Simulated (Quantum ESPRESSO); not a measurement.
**Short convergence ladders for Pb (P-3m1, 2 atoms in the cell)**

```xyz
2
Lattice="3.4542 0.0000 0.0000 -1.7271 2.9915 0.0000 0.0000 0.0000 5.9674" Properties=species:S:1:pos:R:3 pbc="T T T"
Pb     0.0000     1.9943     1.5419
Pb     1.7271     0.9972     4.4756
```

Base method: PBEsol, GBRV 1.5 ultrasoft (PBESOL) pseudopotentials (plane waves; Quantum ESPRESSO).

Base settings: ecutwfc = 40 Ry; ecutrho = 200 Ry; occupations = smearing; smearing = gauss; degauss = 0.0073499 Ry; potentials = {Pb: pb_pbesol_v1.uspp.F.UPF}; K_POINTS = automatic 7 7 3 0 0 0; conv_thr = 1e-10 Ry; mixing_beta = 0.7.

The count of work is k-points × plane waves × bands × iterations; it is no time. 

**The k-point mesh**

The second cell is the first with its lattice scaled by 0.98.

Only quantities that move along the ladder and can be compared are tabulated.

```csv
K_POINTS,free energy less the last step's (meV/atom),energy of the compressed cell less the first (meV/atom),pressure (GPa),largest difference of a force vector from the last step's (eV/Å),count of work / last
automatic 2 2 1 0 0 0,-801.50,-5.56,-2.16,0.026,0.0057
automatic 4 4 2 0 0 0,222.38,-8.80,-1.58,0.352,0.028
automatic 6 6 3 0 0 0,-7.03,0.27,-1.42,0.016,0.060
automatic 7 7 3 0 0 0,-36.92,-0.75,-1.47,0.012,0.064
automatic 8 8 4 0 0 0,25.90,-1.89,-1.44,0.070,0.13
automatic 10 10 6 0 0 0,7.52,-1.11,-1.43,0.001,0.28
automatic 17 17 9 0 0 0,0.00,0.80,-1.30,0.000,1.0
```

Coarsest K_POINTS that holds the forces within 0.005 eV/Å of the last step, with all finer ones: automatic 10 10 6 0 0 0, at 0.28 of the last step's count of work; the step before is off by 0.070 eV/Å.

Coarsest K_POINTS that holds the energy of the compressed cell less the first within 1 meV/atom: not settled: the last two steps still differ by 1.9 meV/atom, over half the tolerance, so the ladder does not show it.

Coarsest K_POINTS that holds the free energy within 5 meV/atom: not settled: the last two steps still differ by 7.5 meV/atom, over half the tolerance, so the ladder does not show it.

**The k-point mesh at a smearing width of 0.05 eV**

In this ladder: degauss = 0.0036749 Ry.

Only quantities that move along the ladder and can be compared are tabulated.

```tsv
K_POINTS	free energy less the last step's (meV/atom)	pressure (GPa)	largest difference of a force vector from the last step's (eV/Å)	count of work / last
automatic 4 4 2 0 0 0	230.39	-1.81	0.517	0.017
automatic 6 6 3 0 0 0	-6.54	-1.42	0.001	0.033
automatic 8 8 4 0 0 0	26.11	-1.51	0.091	0.068
automatic 12 12 6 0 0 0	0.31	-1.45	0.002	0.21
automatic 18 18 9 0 0 0	1.21	-1.31	0.012	0.57
automatic 21 21 11 0 0 0	0.00	-1.35	0.000	1.0
```

Coarsest K_POINTS that holds the pressure within 0.2 GPa of the last step, with all finer ones: automatic 6 6 3 0 0 0, at 0.033 of the last step's count of work; the step before is off by 0.46 GPa.

Coarsest K_POINTS that holds the free energy within 5 meV/atom of the last step, with all finer ones: automatic 12 12 6 0 0 0, at 0.21 of the last step's count of work; the step before is off by 26 meV/atom.

Coarsest K_POINTS that holds the forces within 0.02 eV/Å: not settled: the last two steps still differ by 0.012 eV/Å, over half the tolerance, so the ladder does not show it.

**The number of bands**

The mesh stays at the base's, so the ladder's end is converged at best in this setting alone.

Only quantities that move along the ladder and can be compared are tabulated.

| nbnd | free energy less the last step's (meV/atom) | pressure (GPa) | largest difference of a force vector from the last step's (eV/Å) | count of work / last |
|---|---|---|---|---|
| 14 | 739.97 | 3.84 | 0.304 | 1.1 |
| 16 | 0.00 | -1.47 | 0.000 | 0.50 |
| 18 | 0.00 | -1.47 | 0.000 | 0.56 |
| 24 | 0.00 | -1.47 | 0.000 | 0.60 |
| 46 | 0.00 | -1.47 | 0.000 | 1.0 |

Coarsest nbnd that holds the forces within 0.005 eV/Å of the last step, with all finer ones: 16; the step before is off by 0.30 eV/Å.

Coarsest nbnd that holds the free energy within 2 meV/atom of the last step, with all finer ones: 16; the step before is off by 740 meV/atom.

Coarsest nbnd that holds the pressure within 1 GPa of the last step, with all finer ones: 16; the step before is off by 5.3 GPa.

On the base run: the starting cell comes from a database of computed structures (which also holds hypothetical and non-ambient phases and stackings), without a prior relaxation at this level. Its lattice was rescaled by up to half a per cent. One atom was moved a little off its site on purpose. Without a gap this mesh is coarse (it stands for a supercell whose shortest vector is 18 Å).
